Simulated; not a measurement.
A structure of Pb-slab on PtS2 (a run towards one local minimum of the spacing) (PtS2 octahedral (1T); facing Pb atop S, held by symmetry; layers strained to one cell) off equilibrium:

```yaml
crystal:
  lattice:
    - [3.54132, 0.00000, 0.00000]
    - [-1.77066, 3.06688, 0.00000]
    - [0.00000, 0.00000, 31.95100]
  atoms:
    - { symbol: S, position: [0.66667, 0.33333, 0.28168] }
    - { symbol: Pt, position: [0.00000, 0.00000, 0.32018] }
    - { symbol: S, position: [0.33333, 0.66667, 0.35867] }
    - { symbol: Pb, position: [0.33333, 0.66667, 0.44944] }
    - { symbol: Pb, position: [0.66667, 0.33333, 0.53906] }
    - { symbol: Pb, position: [0.00000, 0.00000, 0.62869] }
    - { symbol: Pb, position: [0.33333, 0.66667, 0.71832] }
```

The numbers are results of PBE+D3(BJ) (plane waves to 420 eV, PAW), not measurements. Scalar-relativistic, without spin–orbit coupling. Its k-point mesh 15×15×1, Fermi–Dirac width 0.05 eV. A dipole correction is on.

Problem. What forces act on the atoms (eV/Å, in the order given)?

Solution. 
```tsv
atom	Fx	Fy	Fz
S1	0.000	0.000	-0.296
Pt2	0.000	0.000	0.084
S3	0.000	0.000	-0.073
Pb4	0.000	0.000	0.240
Pb5	0.000	0.000	0.078
Pb6	0.000	0.000	0.083
Pb7	0.000	0.000	-0.117
```
